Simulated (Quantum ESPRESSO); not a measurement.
Output of a Quantum ESPRESSO run (abridged):

```
     file Lu.pz-spdn-kjpaw_psl.1.0.0.UPF: wavefunction(s)  5S 5P 5D renormalized
     file Ru.pz-spn-kjpaw_psl.1.0.0.UPF: wavefunction(s)  4S 4D renormalized
     G-vector sticks info
     --------------------
     sticks:   dense  smooth     PW     G-vecs:    dense   smooth      PW
     Sum        3481    1759    511                92307    32627    5217

     bravais-lattice index     =            4
     lattice parameter (alat)  =      10.2778  a.u.
     unit-cell volume          =     520.4553 (a.u.)^3
     number of atoms/cell      =            6
     number of atomic types    =            3
     number of electrons       =        65.00
     number of Kohn-Sham states=           40
     kinetic-energy cutoff     =      60.0000  Ry
     charge density cutoff     =     480.0000  Ry
     scf convergence threshold =      1.0E-10
     mixing beta               =       0.7000
     number of iterations used =            8  plain     mixing
     Exchange-correlation= SLA  PZ   NOGX NOGC
                           (   1   1   0   0   0   0   0)

     crystal axes: (cart. coord. in units of alat)
               a(1) = (   1.000000   0.000000   0.000000 )
               a(2) = (  -0.500000   0.866025   0.000000 )
               a(3) = (   0.000000   0.000000   0.553540 )

     reciprocal axes: (cart. coord. in units 2 pi/alat)
               b(1) = (  1.000000  0.577350 -0.000000 )
               b(2) = (  0.000000  1.154701  0.000000 )
               b(3) = (  0.000000 -0.000000  1.806553 )

     ./Lu.pz-spdn-kjpaw_psl.1.0.0.UPF
     Pseudo is Projector augmented-wave + core cor, Zval = 11.0
     Shape of augmentation charge: PSQ
     Using radial grid of 1271 points,  6 beta functions with:
     Q(r) pseudized with 0 coefficients

     ./B.pz-n-kjpaw_psl.1.0.0.UPF
     Pseudo is Projector augmented-wave + core cor, Zval =  3.0
     Shape of augmentation charge: PSQ
     Using radial grid of 1059 points,  4 beta functions with:
     Q(r) pseudized with 0 coefficients

     ./Ru.pz-spn-kjpaw_psl.1.0.0.UPF
     Pseudo is Projector augmented-wave + core cor, Zval = 16.0
     Shape of augmentation charge: PSQ
     Using radial grid of 1233 points,  6 beta functions with:
     Q(r) pseudized with 0 coefficients

     atomic species   valence    mass     pseudopotential
     Lu               11.00   174.96680     Lu( 1.00)
     B                 3.00    10.81000     B ( 1.00)
     Ru               16.00   101.07000     Ru( 1.00)

     24 Sym. Ops., with inversion, found

   Cartesian axes

     site n.     atom                  positions (alat units)
         1        Lu     tau(   1) = (   0.0000000   0.0000000   0.0000000  )
         2        B      tau(   2) = (   0.5000000   0.2886751   0.0000000  )
         3        B      tau(   3) = (   0.0000000   0.5773503   0.0000000  )
         4        Ru     tau(   4) = (   0.5000000   0.0000000   0.2767702  )
         5        Ru     tau(   5) = (   0.2500000   0.4330127   0.2767702  )
         6        Ru     tau(   6) = (  -0.2500000   0.4330127   0.2767702  )

     number of k points=    35  Gaussian smearing, width (Ry)=  0.0200
                       cart. coord. in units 2pi/alat
        k(    1) = (   0.0000000   0.0000000   0.0000000), wk =   0.0061728
        k(    2) = (   0.0000000   0.0000000   0.2007281), wk =   0.0123457
        k(    3) = (   0.0000000   0.0000000   0.4014562), wk =   0.0123457
   [... 32 lines left out ...]

     Dense  grid:    92307 G-vectors     FFT dimensions: (  72,  72,  40)

     Smooth grid:    32627 G-vectors     FFT dimensions: (  54,  54,  30)

     Initial potential from superposition of free atoms

     starting charge      64.9840, renormalised to      65.0000

     Self-consistent Calculation

     iteration #  1     ecut=    60.00 Ry     beta= 0.70
     Davidson diagonalization with overlap
     ethr =  1.00E-02,  avg # of iterations =  2.1

     Threshold (ethr) on eigenvalues was too large:
     Diagonalizing with lowered threshold

     Davidson diagonalization with overlap
     ethr =  5.02E-04,  avg # of iterations =  1.2

     total energy              =   -1939.99053788 Ry
     estimated scf accuracy    <       0.32806479 Ry

     iteration #  2     ecut=    60.00 Ry     beta= 0.70
     Davidson diagonalization with overlap
     ethr =  5.05E-04,  avg # of iterations =  5.8

     total energy              =   -1939.91573687 Ry
     estimated scf accuracy    <       0.94365867 Ry

     iteration #  3     ecut=    60.00 Ry     beta= 0.70
     Davidson diagonalization with overlap
     ethr =  5.05E-04,  avg # of iterations =  4.9

     total energy              =   -1940.11325252 Ry
     estimated scf accuracy    <       0.23437703 Ry

   [... 7 blocks of this kind left out ...]

     iteration # 11     ecut=    60.00 Ry     beta= 0.70
     Davidson diagonalization with overlap
     ethr =  2.61E-12,  avg # of iterations =  3.3

     total energy              =   -1940.14006829 Ry
     estimated scf accuracy    <          2.3E-10 Ry

     iteration # 12     ecut=    60.00 Ry     beta= 0.70
     Davidson diagonalization with overlap
     ethr =  3.54E-13,  avg # of iterations =  2.6

     End of self-consistent calculation

          k = 0.0000 0.0000 0.0000 (  4083 PWs)   bands (ev):

   -54.6090 -54.5293 -54.5293 -37.7288 -25.2788 -24.7673 -24.7673 -24.6487
   -24.5613 -24.5613 -24.3845 -24.3845 -24.2436  -8.4164  -8.4164  -8.1183
     7.3318  11.7179  11.7179  12.1673  12.2489  12.5473  13.1376  14.1524
    14.1524  16.0471  16.0471  16.9314  16.9314  16.9322  16.9322  17.8042
    17.8042  18.1251  18.9254  19.6430  19.7445  21.1935  21.1935  23.5383

          k = 0.0000 0.0000 0.2007 (  4082 PWs)   bands (ev):

   -54.6073 -54.5276 -54.5276 -37.7219 -25.2758 -24.7644 -24.7644 -24.6734
   -24.5841 -24.5841 -24.3824 -24.3824 -24.2418  -8.4046  -8.4046  -8.2371
     7.5533  11.1521  11.9807  11.9807  12.3413  13.2588  13.6229  14.2807
    14.2807  15.0838  15.0838  16.9964  16.9964  17.3968  17.3968  17.9584
    17.9997  17.9997  19.1553  19.6611  19.7516  21.0730  21.0730  22.8274

   [... 33 blocks of this kind left out ...]

     the Fermi energy is    17.6559 ev

!    total energy              =   -1940.14006829 Ry
     estimated scf accuracy    <          1.0E-12 Ry
     smearing contrib. (-TS)   =      -0.01047076 Ry
     internal energy E=F+TS    =   -1940.12959754 Ry

     The total energy is F=E-TS. E is the sum of the following terms:
     one-electron contribution =    -174.11369669 Ry
     hartree contribution      =     130.27107089 Ry
     xc contribution           =    -148.47864718 Ry
     ewald contribution        =    -526.14565657 Ry
     one-center paw contrib.   =   -1221.66266798 Ry

     convergence has been achieved in  12 iterations

     Forces acting on atoms (cartesian axes, Ry/au):

     atom    1 type  1   force =     0.00000000    0.00000000    0.00000000
   [... zero for the other atoms too ...]

     Total force =     0.000000     Total SCF correction =     0.000000

          total   stress  (Ry/bohr**3)                   (kbar)     P=      -99.17
  -0.00063964   0.00000000   0.00000000          -94.09        0.00        0.00
   0.00000000  -0.00063964   0.00000000            0.00      -94.09        0.00
   0.00000000   0.00000000  -0.00074317            0.00        0.00     -109.32

   JOB DONE.
```

Question: Reconstruct the input of this run.

Answer: Other spellings and defaults could give the same log, and not every line can be read from it. The input that was run (DFT, LDA (PZ), plane waves, PSlibrary PAW (LDA) pseudopotentials):

```fortran
&control
 calculation = 'scf',
 prefix = 'lub2ru3',
 outdir = './out',
 pseudo_dir = './',
 tprnfor = .true.,
 tstress = .true.,
/
&system
 ibrav = 4,
 celldm(1) = 10.2778232157,
 celldm(3) = 0.553540419421,
 nat = 6,
 ntyp = 3,
 ecutwfc = 60,
 ecutrho = 480,
 occupations = 'smearing',
 smearing = 'gauss',
 degauss = 0.019992,
/
&electrons
 conv_thr = 1e-10,
/
ATOMIC_SPECIES
Lu   174.9668  Lu.pz-spdn-kjpaw_psl.1.0.0.UPF
B     10.8100  B.pz-n-kjpaw_psl.1.0.0.UPF
Ru   101.0700  Ru.pz-spn-kjpaw_psl.1.0.0.UPF
ATOMIC_POSITIONS angstrom
Lu    0.0000000000    0.0000000000    0.0000000000
B     2.7193949117    1.5700433843    0.0000000000
B     0.0000000000    3.1400867686    0.0000000000
Ru    2.7193949117    0.0000000000    1.5052950000
Ru    1.3596974558    2.3550650765    1.5052950000
Ru   -1.3596974558    2.3550650765    1.5052950000
K_POINTS automatic
6 6 9  0 0 0
```

The starting cell comes from a database of computed structures (which also holds hypothetical and non-ambient phases and stackings), without a prior relaxation at this level. Spin polarisation is off. With a pressure of about -10 GPa the cell is away from its equilibrium volume at this level.
